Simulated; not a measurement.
The parent structure is PbTe in the rock salt structure (space group Fm-3m, No. 225; a = 6.4420 Å). Axes: x, y, z lie along the cube axes.

It is then changed as follows: biaxial strain +3.47 %, plane normal [111], relaxed out of plane (Cartesian); in-plane vectors clamped, the third vector and the atoms free.

Levels (PAW): PBEsol (420 eV, spin-orbit coupling left out); r2SCAN (500 eV, no spin-orbit coupling); HSE06 (420 eV, without spin-orbit coupling).

One geometry, relaxed with PBEsol, under each level:

| level | band gap | lowest conduction level above the VBM at special points | electron mass | pressure |
|---|---|---|---|---|
| PBEsol | 0.25 eV | T 0.25 eV; L 0.60 eV; H₀ 1.46 eV; H₂ 1.46 eV | 0.34 mₑ along k, 0.097 mₑ across (at T) | -13.0 kbar |
| r2SCAN | 0.56 eV | T 0.56 eV; L 0.93 eV; H₀ 1.70 eV; H₂ 1.70 eV | 0.39 mₑ along k, 0.11 mₑ across (at T) | 5.0 kbar |
| HSE06 | … | … | – | – |

Question: Give the withheld HSE06 results.

Answer: 
- HSE06, band gap: 0.67 eV
- HSE06, lowest conduction level above the VBM at special points: T 0.67 eV; L 1.04 eV; H₀ 1.91 eV; Γ 4.46 eV

Single points use the geometry relaxed with PBEsol. Their cutoffs differ, which shifts pressures a little. The hybrid gap comes from the SCF mesh plus the semilocal run's edge points and a few special points and is an upper bound. With Pb and Te present, leaving out spin-orbit coupling can change the band edges. Masses are band curvatures over ±0.01 Å⁻¹ around the edge. Along k means along the line from Γ to the band edge. Stability against distortions was not tested. A zero or small gap of PbTe under biaxial strain +3.47 %, plane normal [111], relaxed out of plane can be the functional's error rather than a property of the material. k-point labels follow each cell's own Brillouin zone.
